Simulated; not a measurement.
Input:

```xyz
2
Lattice="0.0000 1.7659 1.7659 1.7659 0.0000 1.7659 1.7659 1.7659 0.0000" Properties=species:S:1:pos:R:3 pbc="T T T"
C      0.0000     0.0000     0.0000
C      0.8829     0.8829     0.8829
```

Method: LDA, finite-displacement electron-phonon coupling, linearised Boltzmann equation (plane waves, PAW, scalar-relativistic). How the cell was made: relaxed with this functional, without spin-orbit coupling.

Q: Predict the intrinsic electron mobility at 300 K.

A: 1590 cm²/(V·s).

Scattering by harmonic phonons alone: no impurities, screening or carrier-carrier scattering, bands fixed at 0 K. This is on a 120×120×120 fine mesh; a 60×60×60 one gives 1623 cm²/(V·s). The mesh was bound by memory.
